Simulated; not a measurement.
The complex S vacancy + S vacancy in monolayer 1T SnS2 (the S site; S 3.70 Å away) and its isolated parts, neutral cells.

Method: PBE, PAW (plane waves to 420 eV). Details: 48-site cell; 3×3×1 Γ-centred k-points; no spin–orbit coupling; not converged in cell size.

```csv
defect,charge,"E_f, elements as references (eV)"
S vacancy,0,1.50
S vacancy,0,1.50
S vacancy + S vacancy,0,2.58
```

Binding energy, the parts less the complex: 1.50 + 1.50 − (2.58) = 0.42 eV, bound.
